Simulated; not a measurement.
Functionals compared on H on the 1x1 (100) surface of monoclinic ZrO2 (cut with top plane 2 O), one in a 1x1 cell, started at the site 'hollow O-O-O', in the program (plane waves, PAW). The structure was relaxed with PBE; the other rows are single points on it, each with its references at the same level. Cutoff 420 eV (500 eV for r2SCAN). The points keep PBE's geometry, so the relaxation of a polaron and the settling of charge on one site are left out.

Host crystal: monoclinic ZrO2, with a band gap (PBE, scalar-relativistic without spin-orbit coupling).

Model: 25-atom slab, 9.4 Å thick at the start under the adsorbate (thin: levels are the slab's own), 4x4x1 mesh, Fermi-Dirac 0.01 eV, dipole correction, 12 atoms held, the rest relaxed; no symmetry held; spin-polarised, no spin-orbit, no U, no dispersion correction. The starting moment vanished. With an odd number of electrons and no moment, the slab with H has a partly filled band and is a metal in these runs. At the end it is bonded to O. In PBE it is, or lies within 0.03 eV of, the lowest of the starts that converged. These notes are the PBE run's. RPBE: The program's check for a lower electronic state was not made. r2SCAN: The program's check for a lower electronic state was not made. Adsorption energies are against ½ H2(g). A negative adsorption energy means that the adsorbate is more stable on the surface than in its reference.

```csv
functional,adsorption energy (eV),highest filled level below the top vacuum level (eV),magnetic moment of the cell (μB),rough cost of the single point
PBE,0.75,2.60,0.00,–
RPBE,0.93,2.44,0.00,very roughly 5 core-minutes
r2SCAN,(withheld),(withheld),0.00,roughly 15 core-minutes
```

### Question
Fill in the missing entries.

### Answer

- r2SCAN, adsorption energy (eV): 0.87
- r2SCAN, highest filled level below the top vacuum level (eV): 2.49

The program is a quantum-chemistry and plane-wave code.
